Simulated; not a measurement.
## Hypothetical P6_422 BN, carrier doping

Base system: BN (space group P6_422, No. 181; a hypothetical phase, not in the database extracts checked).

```
CELL_PARAMETERS angstrom
      2.59522     0.00000     0.00000
     -1.29761     2.24752     0.00000
      0.00000     0.00000     5.79673
ATOMIC_POSITIONS crystal
  B  0.50000 0.50000 0.16667
  B  0.50000 0.00000 0.50000
  B  0.00000 0.50000 0.83333
  N  0.50000 0.50000 0.66667
  N  0.50000 0.00000 0.00000
  N  0.00000 0.50000 0.33333
```

Carriers are added at fixed cell with a uniform background; the Fermi–Dirac width is that of 300 K.

All numbers come from DFT with PBEsol, PAW potentials and a 420 eV plane-wave cutoff, no SOC.

Notes on the quantities. Fermi level from band edge: Fermi level relative to the doped band's edge (positive inside the band; to 0.05 eV).

```
case                      Fermi level from band edge  gap between the host's bands
------------------------  --------------------------  ----------------------------
undoped                                            –                       3.60 eV
electrons 2.0×10^21 cm⁻³                    +0.40 eV                       3.59 eV
electrons 3.0×10^21 cm⁻³                    +0.55 eV                       3.59 eV
electrons 7.0×10^21 cm⁻³                    +0.80 eV                       3.57 eV
electrons 2.0×10^22 cm⁻³                    +1.35 eV                       3.52 eV
holes 2.0×10^21 cm⁻³                        +0.50 eV                       3.63 eV
holes 3.0×10^21 cm⁻³                        +0.65 eV                       3.65 eV
holes 7.0×10^21 cm⁻³                        +0.95 eV                       3.70 eV
holes 2.0×10^22 cm⁻³                        +1.30 eV                       3.86 eV
```

Charged cell with a jellium background: band edges are those of the host's band count, energies are not comparable with the neutral cell, and many-body gap narrowing is missing. No phonon test of stability was made. The base started in P3_121 and relaxed to P6_422 at this level.
